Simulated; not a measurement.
```xyz
25
Lattice="19.0000 0.0000 0.0000 0.0000 19.0000 0.0000 0.0000 0.0000 3.7538" Properties=species:S:1:pos:R:3 pbc="T T T"
Ir     5.7234     5.7234     0.0000
Ir     5.6895     7.5711     1.8769
Ir     5.6977     9.5000     0.0000
Ir     5.6895    11.4289     1.8769
Ir     5.7234    13.2766     0.0000
Ir     7.5711     5.6895     1.8769
Ir     7.5528     7.5528     0.0000
Ir     7.5655     9.5000     1.8769
Ir     7.5528    11.4472     0.0000
Ir     7.5711    13.3105     1.8769
Ir     9.5000     5.6977     0.0000
Ir     9.5000     7.5655     1.8769
Ir     9.5000     9.5000     0.0000
Ir     9.5000    11.4345     1.8769
Ir     9.5000    13.3023     0.0000
Ir    11.4289     5.6895     1.8769
Ir    11.4472     7.5528     0.0000
Ir    11.4345     9.5000     1.8769
Ir    11.4472    11.4472     0.0000
Ir    11.4289    13.3105     1.8769
Ir    13.2766     5.7234     0.0000
Ir    13.3105     7.5711     1.8769
Ir    13.3023     9.5000     0.0000
Ir    13.3105    11.4289     1.8769
Ir    13.2766    13.2766     0.0000
```

Computed with PBE (plane waves to 420 eV, PAW). Mesh 1×1×16. No spin polarisation, so a magnetic state wasn't tested. Isolated but for its images some 11 Å away. A model structure. Only distortions within the start's symmetry and period were free. Values not marked SOC lack spin–orbit coupling. Buckling under compression is shut out by symmetry and the short period.

Question: Say what this body is, and give its properties.

Answer: Bare Ir wire along [100], 25 atoms a period. An idealised model, cut from the bulk lattice.
| Item | Value |
|---|---|
| largest distance between nuclei across the axis | 10.68 Å |
| energy over the bulk Ir | +1073 meV/atom |
| PBE gap | none (under 0.01 eV) |
| work function (PBE) | 5.00 eV |
| axial stiffness dF/dε | 297 nN |
